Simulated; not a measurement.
BAs, response to strain

Take BAs in the zinc blende structure (space group F-43m, No. 216) as the base.

```xyz
2
Lattice="0.0000 2.4046 2.4046 2.4046 0.0000 2.4046 2.4046 2.4046 0.0000" Properties=species:S:1:pos:R:3 pbc="T T T"
B      0.0000     0.0000     0.0000
As     1.2023     1.2023     1.2023
```

Cartesian axes are those of the cell as printed.

Strains are applied to the cell and any free atomic positions relax.

Computed with PBE, PAW, 420 eV (spin-orbit coupling left out).

For the base:

The band gap is 1.21 eV.

The aim is a band gap between 0.76 eV and 0.85 eV. Which of these changes reaches it?
(A) uniaxial strain ε_zz = −2.50 %
(B) uniaxial strain ε_zz = −1.50 %
(C) uniaxial strain ε_zz = +2.50 %
(D) uniaxial strain ε_zz = +1.50 %
(E) uniaxial strain ε_zz = −3.00 %

A, uniaxial strain ε_zz = −2.50 %. It gives 0.80 eV; uniaxial strain ε_zz = −1.50 % gives 0.97 eV; uniaxial strain ε_zz = +1.50 % gives 1.11 eV; uniaxial strain ε_zz = −3.00 % gives 0.72 eV; uniaxial strain ε_zz = +2.50 % gives 1.05 eV. Changes not listed may reach it too

Stability against distortions was not tested.
